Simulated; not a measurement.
# bcc W (1 1 1) on diamond (1 1 1) (film strained to the substrate, faces as cut)

A periodic stack without vacuum, bcc W (1 1 1) on diamond (1 1 1) (film strained to the substrate, faces as cut): substrate slab C42, film W10, surface cells [[1, 1], [-2, 1]] and [[1, -1], [0, 1]], film strained by -2.9 and -2.9 %, faces C/C and W/W as cut (both diamond faces are cut so that each outermost carbon keeps one bond into the slab and has three dangling bonds, unlike the usual cleavage face with one).

The start was prepared with a machine-learned potential, and the result is one local minimum, with the in-plane cell held and forces under 0.04 eV/Å; the film can end far from its bulk form.

Computed with PBE (plane waves to 420 eV, PAW). Scalar-relativistic, without spin–orbit coupling; the runs are not spin-polarised. Its k-point mesh 7×7×1, Fermi–Dirac width 0.05 eV.

* **interface area**: 16.6 Å²
* **period**: 24.52 Å
* **gaps between the outermost planes at the two interfaces**: 0.25 and 1.31 Å
* **C–W contacts across the interfaces within 1.22 times the sum of covalent radii**: 16, mean 2.31 Å
* **hole barrier (PBE, at the middle of a substrate layer that carries a field)**: 0.39 eV
* **electron barrier (PBE, at the middle of a substrate layer that carries a field)**: 3.73 eV
* **slope of the mean potential energy in the substrate**: +8.7 MV/cm × e (the two interfaces differ, so the mid-layer barriers above are not those at either interface)

```
CELL_PARAMETERS angstrom
      4.37139     0.00202     0.17025
     -2.18242     3.78487    -0.21810
     -0.62893    -1.41431    24.58240
ATOMIC_POSITIONS crystal
  C  0.70775 0.62030 0.02170
  C  0.11757 0.80092 0.01962
  C  0.89637 0.01533 0.02407
  C  0.59871 0.51598 0.08261
  C  0.24681 0.83610 0.08150
  C  0.91831 0.16434 0.08333
  C  0.92691 0.51583 0.10365
  C  0.58849 0.85096 0.10423
  C  0.26358 0.18738 0.10328
  C  0.94034 0.55367 0.16693
  C  0.60313 0.88830 0.16715
  C  0.27603 0.22414 0.16679
  C  0.27780 0.56783 0.18815
  C  0.94455 0.90109 0.18749
  C  0.61147 0.23498 0.18814
  C  0.29204 0.60553 0.25112
  C  0.95893 0.93918 0.25084
  C  0.62556 0.27266 0.25113
  C  0.63041 0.61862 0.27203
  C  0.29670 0.95164 0.27202
  C  0.96366 0.28495 0.27206
  C  0.64469 0.65647 0.33510
  C  0.31094 0.98948 0.33511
  C  0.97791 0.32278 0.33513
  C  0.98205 0.66831 0.35614
  C  0.64909 0.00250 0.35609
  C  0.31662 0.33574 0.35613
  C  0.99645 0.70633 0.41927
  C  0.66330 0.04032 0.41916
  C  0.33096 0.37362 0.41926
  C  0.33473 0.71968 0.43996
  C  0.00180 0.05317 0.43977
  C  0.66843 0.38502 0.44086
  C  0.34812 0.75872 0.50292
  C  0.01836 0.09132 0.50247
  C  0.68105 0.42129 0.50533
  C  0.68492 0.77040 0.52311
  C  0.34569 0.09659 0.52514
  C  0.03247 0.44018 0.52481
  C  0.73427 0.84910 0.58241
  C  0.77581 0.18639 0.60921
  C  0.07803 0.49051 0.58801
  W  0.53417 0.73523 0.66093
  W  0.21167 0.05664 0.61932
  W  0.21211 0.10835 0.73774
  W  0.86642 0.42065 0.69898
  W  0.89564 0.48816 0.81483
  W  0.55234 0.79844 0.77662
  W  0.57906 0.87022 0.89123
  W  0.23837 0.18011 0.85379
  W  0.26290 0.25162 0.96601
  W  0.93059 0.56127 0.93143
```
